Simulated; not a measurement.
Arrangements of Pb(Se,Te) (rock salt start, 32 atoms, Se 0.500, Te 0.500; order 0 in a shell is as in a random mix, negative favours unlike neighbours in that shell; against end members of that type):

A. P1 cell, first-shell order -0.04, second-shell -0.17
B. C2/m cell, first-shell order -0.08, second-shell 0.00
C. I4_1/a cell, first-shell order 0.00, second-shell -0.33

Calculation: PBE (plane waves to 420 eV, PAW). Spin–orbit coupling is left out; with elements this heavy it can move edges by tenths of an eV.

Problem. Order them by mixing enthalpy per anion site, lowest first.

Solution. C (27 meV/site), A (32 meV/site), B (36 meV/site)
